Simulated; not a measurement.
**What uniaxial strain ε_xx = −2.40 % does to WS2**

Base system: WS$_{2}$ (space group P6_3/mmc, No. 194; a = 3.154 Å, c = 12.141 Å; layered, stacked along the Cartesian z axis). Axes: x lies along a and z along c of the hexagonal cell.

The change: the cell is compressed by 2.40 % along x with no lateral relaxation, atoms relaxed at fixed cell.

The values are results of PBE-D3(BJ) (plane waves to 420 eV, PAW, spin-orbit coupling left out), not measurements. Γ-centred 12×12×3 mesh, Fermi–Dirac width 0.05 eV.

```json
[
 {"quantity": "volume per atom", "base": "17.43 Å³", "changed": "17.02 Å³", "shift": "-0.418 Å³"},
 {"quantity": "space group", "base": "P6_3/mmc (No. 194)", "changed": "Cmcm (No. 63)", "shift": "–"},
 {"quantity": "shortest interatomic distance", "base": "2.407 Å", "changed": "2.395 Å", "shift": "-0.0128 Å"},
 {"quantity": "energy relative to the base (free energy F)", "base": "0 meV/atom", "changed": "+8.4 meV/atom", "shift": "+8.4 meV/atom"},
 {"quantity": "pressure (mean of the normal stresses, compression positive)", "base": "0.00 GPa", "changed": "2.73 GPa", "shift": "+2.73 GPa"},
 {"quantity": "band gap", "base": "0.88 eV", "changed": "0.87 eV", "shift": "-0.01 eV"},
 {"quantity": "gap character", "base": "–", "changed": "indirect, Γ → Σ₀–Γ (44 % along)", "shift": "–"},
 {"quantity": "electron mass", "base": "–", "changed": "0.47 mₑ along x, 0.51 mₑ along y, 0.43 mₑ along z (off the special points)", "shift": "–"},
 {"quantity": "valence-band top at Γ (three highest levels, from the VBM)", "base": "0.00, -1.30, -1.42 eV", "changed": "0.00, -1.41, -1.42 eV", "shift": "–"},
 {"quantity": "largest internal atomic displacement", "base": "–", "changed": "0.017 Å", "shift": "–"},
 {"quantity": "stress (xx, yy, zz, yz, xz, xy; compression positive)", "base": "–", "changed": "(6.68, 1.25, 0.26, 0.00, 0.00, 0.00) GPa", "shift": "–"}
]
```

Spin-orbit coupling, missing from the scalar runs, can matter with W. Effective masses come from finite differences of ±0.01 Å⁻¹. Stability against distortions was not tested. k-point labels follow each cell's own Brillouin zone.

The program is an electronic-structure code.
